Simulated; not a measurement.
# ZnSiP2 under a change: biaxial strain +1.50 %, plane normal [001], relaxed out of plane

Take ZnSiP₂ in the chalcopyrite structure (space group I-42d, No. 122; a = 5.306 Å, c = 10.380 Å) as the base. Axes: x, y, z lie along a, b, c of the conventional cell.

It is then changed as follows: biaxial strain +1.50 %, plane normal [001], relaxed out of plane (Cartesian); in-plane vectors clamped, the third vector and the atoms free.

The values are results of LDA, no spin-orbit coupling, not measurements. Γ-centred 9×9×9 mesh, Fermi–Dirac width 0.05 eV.

The volume per atom increases by 0.278 Å³ (18.27 Å³ → 18.54 Å³) and the space group stays I-42d (No. 122). The shortest interatomic distance rises by 0.0085 Å, from 2.242 Å to 2.250 Å and the energy grows by 3.8 meV/atom. The pressure (mean of the normal stresses, compression positive) goes from zero to -1.44 GPa and the band gap drops by 0.17 eV to 0.94 eV. The gap character remains direct at Γ and the width of the top valence band rises by 0.06 eV to 1.41 eV. The electron mass becomes 1.6 mₑ out of plane, 0.25 mₑ in plane (at Γ) (base: 1.5 mₑ along c, 0.24 mₑ across (at Γ)) and the hole mass becomes 0.16 mₑ out of plane, 0.35 mₑ in plane (at Γ) (base: 0.17 mₑ along c, 0.36 mₑ across (at Γ)). The valence-band top at Γ (three highest levels, from the VBM) goes from 0.00, -0.11, -0.11 eV to 0.00, -0.25, -0.25 eV and the out-of-plane strain amounts to -1.46 %. The ratio −ε⊥/ε∥ is 0.97.

Effective masses come from finite differences of ±0.01 Å⁻¹. Stability against distortions was not tested.
